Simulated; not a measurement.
Consider interstitial Li in wurtzite GaN, charge state +1. Level of theory: PBE, PAW (plane waves to 420 eV).

Cell of 72 host sites held at the relaxed PBE lattice; one k-point at (0.125, 0.250, 0.250); Fermi-Dirac width 0.01 eV, spin-restricted; finite-size errors left in. Static, classical nuclei. The charge state is imposed; whether it is stable for some Fermi level was not computed. Sites that were not tried may lie lower.

Barriers: single points on a 2×2×2 k-point mesh shifted by half a step along c at the bands' geometries.

A. Li moves alone to another site; the atom moves 2.62 Å along (0.00, -0.01, 0.50) of the unit cell; the moving atom starts with neighbours 2 Ga at 2.35, Ga at 2.36, 2 Ga at 2.41, Ga at 2.41; 2 N at 1.96, N at 1.97 Å and ends with Ga at 2.34, Ga at 2.35, Ga at 2.36, 2 Ga at 2.41, Ga at 2.41; N at 1.95, 2 N at 1.96 Å; saddle order not checked, on a symmetry element.
B. Li moves alone to another site; the atom moves 3.22 Å along (1.00, 1.00, 0.00) of the unit cell; the moving atom starts with neighbours 2 Ga at 2.35, Ga at 2.36, 2 Ga at 2.41, Ga at 2.41; 2 N at 1.96, N at 1.97 Å and ends with Ga at 2.34, Ga at 2.35, Ga at 2.36, 2 Ga at 2.41, Ga at 2.41; 2 N at 1.95, N at 1.97 Å; saddle order not checked, on a symmetry element.

A band can be held on a symmetry element, so unchecked saddle points there may be too high.

**Question.** Rank these by forward barrier (lowest first), as PBE, PAW gives it.

**Answer.** A (1.16 eV), B (1.24 eV)
